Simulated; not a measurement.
The reference is PbSe in the rock salt structure (space group Fm-3m, No. 225).

```yaml
crystal:
  lattice:
    - [0.00000, 3.10883, 3.10883]
    - [3.10883, 0.00000, 3.10883]
    - [3.10883, 3.10883, 0.00000]
  atoms:
    - { symbol: Se, position: [0.00000, 0.00000, 0.00000] }
    - { symbol: Pb, position: [0.50000, 0.50000, 0.50000] }
```

Cartesian axes are those of the cell as printed.

All numbers come from plane-wave PAW DFT at the PBE level (unnamed code 420 eV), no spin-orbit coupling, earlier PAW set.

Before the change:

The band gap is 0.44 eV.

Modification: a free-standing slab of 1 layer (2 atoms, 2 a layer) is cut normal to the z axis, with 15 Å of vacuum and the in-plane cell held at bulk; forces were under the threshold from the start, so the atoms kept their bulk positions.

How does this affect the band gap?

The band gap grows by 0.16 eV (0.44 eV → 0.60 eV).

Predict the new gap character.

The gap character amounts to direct at X.

With Pb present, leaving out spin-orbit coupling can change the band edges. No phonon test of stability was made. k-point labels follow each cell's own Brillouin zone.
